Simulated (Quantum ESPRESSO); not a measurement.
## Sensitivity of a calculation on Ba3TiO5 (I4/mcm, 18 atoms in the cell) to its settings

```yaml
crystal:
  lattice:
    - [3.75272, -3.75272, 6.09579]
    - [3.75272, 3.75272, 6.09579]
    - [-3.75272, -3.75272, 6.09579]
  atoms:
    - { symbol: Ba, position: [0.00000, 0.25000, 0.25000] }
    - { symbol: Ba, position: [0.00000, 0.75000, 0.75000] }
    - { symbol: Ba, position: [0.14262, 0.67869, 0.17869] }
    - { symbol: Ba, position: [0.85738, 0.32131, 0.82131] }
    - { symbol: Ba, position: [0.50000, 0.82131, 0.67869] }
    - { symbol: Ba, position: [0.50000, 0.17869, 0.32131] }
    - { symbol: Ti, position: [0.50000, 0.25000, 0.75000] }
    - { symbol: Ti, position: [0.50000, 0.75000, 0.25000] }
    - { symbol: O, position: [0.22246, 0.29598, 0.79598] }
    - { symbol: O, position: [0.77754, 0.70402, 0.20402] }
    - { symbol: O, position: [0.50000, 0.51844, 0.29598] }
    - { symbol: O, position: [0.50000, 0.48156, 0.70402] }
    - { symbol: O, position: [0.77754, 0.01844, 0.51844] }
    - { symbol: O, position: [0.22246, 0.98156, 0.48156] }
    - { symbol: O, position: [0.50000, 0.79598, 0.01844] }
    - { symbol: O, position: [0.50000, 0.20402, 0.98156] }
    - { symbol: O, position: [0.00000, 0.00000, 0.00000] }
    - { symbol: O, position: [0.00000, 0.50000, 0.50000] }
```

Base run A: PBEsol, GBRV 1.5 ultrasoft (PBESOL) pseudopotentials (Quantum ESPRESSO), self-consistent single point.

Its settings: ecutwfc = 50 Ry; ecutrho = 400 Ry; occupations = fixed; potentials = {Ba: ba_pbesol_v1.uspp.F.UPF, Ti: ti_pbesol_v1.4.uspp.F.UPF, O: o_pbesol_v1.2.uspp.F.UPF}; K_POINTS = automatic 3 3 3 0 0 0; nbnd = 78; conv_thr = 1e-10 Ry.

The starting cell comes from a database of computed structures (which also holds hypothetical and non-ambient phases and stackings), without a prior relaxation at this level. Its lattice was rescaled by a random factor within 2.5 % of one. In the base run, with a pressure of about -8 GPa the cell is away from its equilibrium volume at this level.

ΔF is the free energy per atom less that of run A. 

Runs:
- B: nbnd: 78 → 76
- C: conv_thr: 1e-10 Ry → 7.3e-07 Ry
- D: ecutrho: 400 Ry → 200 Ry
- E: ecutwfc: 50 Ry → 30 Ry; ecutrho: 400 Ry → 240 Ry
- F: nosym: default → true; noinv: default → true
- G: mixing_beta: default → 0.5

```
run  ΔF (meV/atom)  pressure (GPa)  largest force (eV/Å)  gap on the mesh (eV)  k-points
---  -------------  --------------  --------------------  --------------------  --------
A             0.00           -7.88                 0.798                 2.751         6
B             0.00           -7.88                 0.798                 2.751         6
C             0.00           -7.88                 0.798                 2.751         6
D            -0.04           -7.87                 0.798                 2.752         6
E             77.5          -12.42                 0.767                 2.751         6
F             0.00           -7.88                 0.798                 2.751        27
G             0.00           -7.88                 0.798                 2.751         6
```

Run E against A: The free energy rises by 77.5 meV/atom, the pressure goes from -7.88 to -12.42 GPa, the largest force goes from 0.798 to 0.767 eV/Å and the gap on the mesh stays at 2.751 eV.

Run G against A: The free energy hardly moves (within 1 meV/atom), the pressure stays at -7.88 GPa, the largest force stays at 0.798 eV/Å and the gap on the mesh stays at 2.751 eV.

Run D against A: The free energy stays essentially unchanged (within 1 meV/atom), the pressure moves little (-7.88 to -7.87 GPa), the largest force stays at 0.798 eV/Å and the gap on the mesh moves little (2.751 to 2.752 eV).
